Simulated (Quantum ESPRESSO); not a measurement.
Quantum ESPRESSO run on ZnSnO₃ (R3c, 10 atoms in the cell): self-consistent single point.

Level of theory: PBE+U, PSlibrary PAW (PBE) pseudopotentials (plane waves; Quantum ESPRESSO 7.5).

```
CELL_PARAMETERS angstrom
      2.67544     1.54467     4.74148
     -2.67544     1.54467     4.74148
      0.00000    -3.08934     4.74148
ATOMIC_POSITIONS crystal
  Zn 0.28407 0.28407 0.28407
  Zn 0.78407 0.78407 0.78407
  Sn 0.00184 0.00184 0.00184
  Sn 0.50184 0.50184 0.50184
  O  0.89277 0.21281 0.60710
  O  0.60710 0.89277 0.21281
  O  0.21281 0.60710 0.89277
  O  0.10710 0.71281 0.39277
  O  0.71281 0.39277 0.10710
  O  0.39277 0.10710 0.71281
```

Reference input (self-consistent single point, DFT, PBE, plane waves, PSlibrary PAW (PBE) pseudopotentials): ecutwfc = 55 Ry; ecutrho = 330 Ry; occupations = smearing; smearing = fd; degauss = 0.00147 Ry; K_POINTS = automatic 5 5 5 0 0 0; conv_thr = 1e-09 Ry. This run's input differs from it in these lines:

```diff
@@ -43,2 +43,4 @@
    0.0000000000    -3.0893378909     4.7414830000
+HUBBARD {atomic}
+U Zn-3d 4
```

Output, abridged:

```
     Self-consistent Calculation

     iteration #  1     ecut=    55.00 Ry     beta= 0.70

---- Real-time Memory Report at c_bands before calling an iterative solver
           319 MiB given to the printing process from OS
           176 MiB allocation reported by mallinfo(arena+hblkhd)
------------------

     =================== HUBBARD OCCUPATIONS ===================
     ------------------------ ATOM    1 ------------------------
     Tr[ns(  1)] =   9.99405
     eigenvalues:
       0.999  0.999  0.999  1.000  1.000
     ------------------------ ATOM    2 ------------------------
     Tr[ns(  2)] =   9.99405
     eigenvalues:
   [... lines left out ...]
           463 MiB given to the printing process from OS
           221 MiB allocation reported by mallinfo(arena+hblkhd)
------------------

     =================== HUBBARD OCCUPATIONS ===================
     ------------------------ ATOM    1 ------------------------
     Tr[ns(  1)] =   9.98663
     eigenvalues:
       0.998  0.998  0.998  0.999  0.999
     ------------------------ ATOM    2 ------------------------
     Tr[ns(  2)] =   9.98663
     eigenvalues:
       0.998  0.998  0.998  0.999  0.999

     Number of occupied Hubbard levels =   19.9733

     HUBBARD ENERGY =    0.0039  (Ry)
     End of self-consistent calculation

     the Fermi energy is     9.0834 ev

!    total energy              =   -1621.76708090 Ry
     estimated scf accuracy    <          6.4E-12 Ry
     smearing contrib. (-TS)   =      -0.00000000 Ry
     internal energy E=F+TS    =   -1621.76708090 Ry

     Hubbard energy            =       0.00392396 Ry
      -> PAW hartree energy AE =     620.44107508 Ry
      -> PAW hartree energy PS =    -616.88524791 Ry
      -> PAW xc energy AE      =   -1044.81263696 Ry
      -> PAW xc energy PS      =     231.43874711 Ry
      -> total E_H with PAW    =     215.25899105 Ry
      -> total E_XC with PAW   =   -1049.39540457 Ry

     convergence has been achieved in  11 iterations

     Forces acting on atoms (cartesian axes, Ry/au):

   [... lines left out ...]

     Total force =     0.005008     Total SCF correction =     0.000005

          total   stress  (Ry/bohr**3)                   (kbar)     P=       -8.72
  -0.00006185   0.00000000   0.00000000           -9.10        0.00        0.00
   0.00000000  -0.00006185   0.00000000            0.00       -9.10        0.00
  -0.00000000   0.00000000  -0.00005410           -0.00        0.00       -7.96

   JOB DONE.
```

The run converged in 11 iterations. Against the reference run the pressure goes from -1.18 to -0.87 GPa, the largest force goes from 0.090 to 0.050 eV/Å and the gap on the mesh goes from 1.034 to 1.185 eV.

The starting cell comes from a database of computed structures (which also holds hypothetical and non-ambient phases and stackings), without a prior relaxation at this level. Spin polarisation is off. The U value is a test value.

Cost on one core of a shared machine: roughly 3 min.
